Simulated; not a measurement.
# BaTiO3 under a change: holes 2.0×10^22 cm⁻³

Consider BaTiO3 (space group Amm2, No. 38; a = 3.9497 Å, b = 5.6571 Å, c = 5.6778 Å).

Perturbation: 1.27 holes added to each five-atom primitive cell (half the conventional cell given above), a density of 2.0×10^22 cm⁻³, with a uniform compensating background at fixed cell and a 300 K Fermi–Dirac width. The atoms were relaxed in the doped cell and lost the polar distortion (Amm2 → Cmmm), so the gap shift includes this change of structure.

Calculations: PBEsol/PAW, no spin-orbit coupling. k-mesh 12×12×12 (Γ-centred); smearing 0.0259 eV (Fermi–Dirac).

| quantity | base | changed | shift |
|---|---|---|---|
| gap between the host's bands | 2.15 eV | 2.26 eV | +0.115 eV |
| gap character | indirect, E₀ → Γ | indirect, E₀ → Γ | – |
| Fermi level relative to the doped band's edge (positive inside the band; to 0.05 eV) | – | +0.35 eV | – |

Cost of the whole job for the changed cell (relaxation, final SCF and bands): very roughly 4 core-minutes.

Charged cell with a jellium background: band edges are those of the host's band count, energies are not comparable with the neutral cell, and many-body gap narrowing is missing. Stability against distortions was not tested. The final runs are not spin-polarised. This is not the structure that BaTiO3 has at room temperature and ambient pressure.
